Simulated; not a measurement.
Start of a relaxation of zinc blende HgS, (001) cell, strained to ZnSe (HgS held in this type, which need not be the stable form; held in plane at the lattice of ZnSe):

```xyz
4
Lattice="4.0540 0.0000 0.0000 0.0000 4.0540 0.0000 0.0000 0.0000 6.1905" Properties=species:S:1:pos:R:3 pbc="T T T"
Hg     0.0000     0.0000     0.0000
S      2.0270     0.0000     1.5476
Hg     2.0270     2.0270     3.0953
S      0.0000     2.0270     4.6429
```

All values below come from PBE (plane waves to 420 eV, PAW). Spin–orbit coupling is left out. Its k-point mesh 8×8×5, Fermi–Dirac width 0.01 eV.

Held fixed: cell quantities a, b, angles; free forces relaxed under 0.01 eV/Å.

Task: What does it relax into, and how much energy is released?

Result: The energy falls by 0.019 eV, and the end has space group I-4m2, which the start had and the run cannot lower.

```xyz
4
Lattice="4.0540 0.0000 0.0000 0.0000 4.0540 0.0000 0.0000 0.0000 6.3583" Properties=species:S:1:pos:R:3 pbc="T T T"
Hg     0.0000     0.0000     0.0000
S      2.0270     0.0000     1.5896
Hg     2.0270     2.0270     3.1791
S      0.0000     2.0270     4.7687
```
